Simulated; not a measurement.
Take NaI in the rock salt structure (space group Fm-3m, No. 225; a = 6.402 Å) as the base. Axes: x, y, z lie along the cube axes.

The values are results of PBEsol, scalar-relativistic without spin-orbit coupling, not measurements.

Strains are applied to the cell and any free atomic positions relax.

One change was made to it. Results:

```csv
quantity,base,after
energy relative to the base (free energy F),0 meV/atom,+3.9 meV/atom
"pressure (mean of the normal stresses, compression positive)",0.01 GPa,0.61 GPa
"valence-band top at Γ (three highest levels, from the VBM)","0.00, 0.00, 0.00 eV","0.00, 0.00, -0.04 eV"
electron mass,0.26 mₑ (at Γ),0.25 mₑ (at Γ)
```

What was done to the base?
A. uniaxial strain ε_zz = −3.00 %
B. uniaxial strain ε_zz = +3.00 %
C. uniaxial strain ε_zz = −1.50 %
D. uniaxial strain ε_zz = +2.50 %
E. uniaxial strain ε_zz = −0.50 %

A, uniaxial strain ε_zz = −3.00 %. For comparison, the valence-band top at Γ in the other runs: uniaxial strain ε_zz = −0.50 % gives 0.00, 0.00, -0.01 eV; uniaxial strain ε_zz = −1.50 % gives 0.00, 0.00, -0.02 eV; uniaxial strain ε_zz = +2.50 % gives 0.00, -0.03, -0.03 eV; uniaxial strain ε_zz = +3.00 % gives 0.00, -0.03, -0.03 eV.

With I present, leaving out spin-orbit coupling can change the band edges. The levels and masses belong to the bands next to the band gap. Masses are band curvatures over ±0.01 Å⁻¹ around the edge. No phonon test of stability was made.
